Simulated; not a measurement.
Slabs of growing thickness of the unreconstructed (111) surface of fcc Rh, cut through 3 bonds a cell: one cell (area 6.352 Å²), one k-mesh (16x16x1), Fermi-Dirac smearing 0.1 eV, no spin, all atoms relaxed, both faces alike. ε = E − N × (-6402.79 eV), an offset taken to keep the numbers short.

Method: PBE (plane waves to 420 eV, PAW).

```json
[
 {"atoms N": "4", "ε (eV)": "1.251", "work function (eV)": "5.16"},
 {"atoms N": "5", "ε (eV)": "1.135", "work function (eV)": "5.16"},
 {"atoms N": "6", "ε (eV)": "1.038", "work function (eV)": "5.14"},
 {"atoms N": "7", "ε (eV)": "0.940", "work function (eV)": "5.15"},
 {"atoms N": "8", "ε (eV)": "0.846", "work function (eV)": "5.15"},
 {"atoms N": "10", "ε (eV)": "0.645", "work function (eV)": "5.15"},
 {"atoms N": "12", "ε (eV)": "0.447", "work function (eV)": "5.15"},
 {"atoms N": "16", "ε (eV)": "?", "work function (eV)": "5.15"}
]
```

### Question
Fit ε = 2Aγ + N δ to the rows given, find the surface energy γ and predict ε for the thickest slab.

### Answer
Least squares gives δ = -0.0995 eV an atom and an intercept of 1.639 eV, so γ = 1.639/(2 × 6.352) eV/Å² × 16.02 = 2.07 J/m². For N = 16: 1.639 + 16 × (-0.0995) = 0.047 eV; the run gave 0.051 eV, 0.004 eV from the prediction. Against a separate bulk run in a cell laid along the same planes the thickest slab gives γ = 2.06 J/m².

Left out: N = 2, N = 3 (under 5 Å); 2 runs of this family that did not converge or found no flat vacuum level.
